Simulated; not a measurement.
Data:

```
SiO2
1.0
    4.41705     0.00000     0.00000
    0.00000     4.41705     0.00000
    0.00000     0.00000     2.80533
Si O
2 4
Cartesian
  2.20852   2.20852   1.40267
  0.00000   0.00000   0.00000
  3.58862   3.58862   1.40267
  1.38010   3.03695   0.00000
  3.03695   1.38010   0.00000
  0.82843   0.82843   1.40267
```

The cell is stretched by 4.3% along each axis from its relaxed size and held fixed; only the atoms were relaxed. No spin polarisation.

Calculations: PBE, PAW, 420 eV (scalar-relativistic without spin-orbit coupling). Settings: 8×8×12 k-points, 0.05 eV Fermi–Dirac smearing.

Problem. Predict the valence-band top at Γ (three highest levels, from the VBM).

Solution. 0.00, -0.71, -0.71 eV.

Problem. Estimate the space group.

Solution. P4_2/mnm (No. 136).

Relaxations can't break the symmetry they start with, and stability was not tested. The stretched cell is under a tension of roughly 26 GPa, where the real material may have changed phase or broken.
